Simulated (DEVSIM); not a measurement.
System: TiN/SiO2/n-GaAs capacitor, at 250 K.

```tsv
layer (left to right)	material	thickness (nm)	Nd (cm⁻³)
1	SiO2	14.0	-
2	GaAs	5700	1.3e16
```

Metal gate on the left, work function 4.7 eV. Fixed charge at the semiconductor interface -3.9e11 cm⁻² (in units of +e); interface traps 1.1e10 cm⁻² eV⁻¹, uniform in energy, neutral level at 0.5 of the gap above the valence band.

This is a model device: material constants are rounded textbook-type values typed into the input, and sizes, dopings and lifetimes were drawn at random. Values at 300 K; Nc and Nv go as T^1.5, mobilities as T to minus their exponent, the gap by Varshni's rule with the affinity fixed.

```tsv
parameter	SiO2	GaAs
gap (eV)	9	1.424
affinity (eV)	0.9	4.07
permittivity	3.9	12.9
Nc (cm⁻³)	-	4.7e17
Nv (cm⁻³)	-	9e18
Varshni α (eV/K)	-	0.000541
Varshni β (K)	-	204
```

Model (solved in DEVSIM): 1D Poisson equation in equilibrium, Boltzmann statistics, complete ionisation; no quantum confinement or tunnelling. Metal contacts follow the ideal Schottky-Mott rule: no Fermi-level pinning, no interface dipoles.

The substrate doping was swept, all else fixed.

```
substrate doping (cm^-3)  minimum of the low-frequency capacitance (μF/cm²)  threshold voltage (band bending 2φF) (V)  flat-band voltage (V)
------------------------  -------------------------------------------------  ----------------------------------------  ---------------------
6.5e14                                                              0.00929                                     -0.43                   0.75
1.3e15                                                           (withheld)                                (withheld)                   0.77
2.6e15                                                               0.0159                                     -0.53                   0.78
6.5e15                                                               0.0231                                     -0.63                   0.80
1.3e16                                                               0.0305                                     -0.74                   0.82
2.6e16                                                               0.0403                                     -0.89                   0.83
```

Q: Some entries are withheld; supply them.

A: 
- 1.3e15, minimum of the low-frequency capacitance (μF/cm²): 0.0122
- 1.3e15, threshold voltage (band bending 2φF) (V): -0.48
